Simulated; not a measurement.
Take ZnTe in the zinc blende structure (space group F-43m, No. 216; a = 6.179 Å) as the base. Axes: x, y, z lie along the cube axes.

Method: PBE, no spin-orbit coupling, earlier PAW set.

Before the change:

The electron mass is 0.077 mₑ (at Γ).

The change: strain tensor (xx, yy, zz, yz, xz, xy) = (−0.75, +0.06, −1.80, −1.10, +1.27, −0.49) %; the atoms relax in the strained cell.

Problem. Predict the new stress.

Solution. The stress (xx, yy, zz, yz, xz, xy; compression positive) is (1.15, 0.89, 1.46, 0.69, -0.81, 0.31) GPa.

Problem. Estimate the effect on the electron mass.

Solution. The electron mass (principal values) goes from 0.077 mₑ (at Γ) to 0.078, 0.085, 0.086 mₑ (at Γ).

Problem. How does this affect the hole mass?

Solution. The hole mass (principal values) comes out as 0.074, 0.56, 1.4 mₑ (at Γ).

Problem. What happens to the largest internal atomic displacement?

Solution. The largest internal atomic displacement comes out as 0.018 Å.

With Te present, leaving out spin-orbit coupling can change the band edges. The levels and masses belong to the bands next to the band gap. Effective masses come from finite differences of ±0.01 Å⁻¹. One number stands for values within 4 % of each other. No phonon test of stability was made.
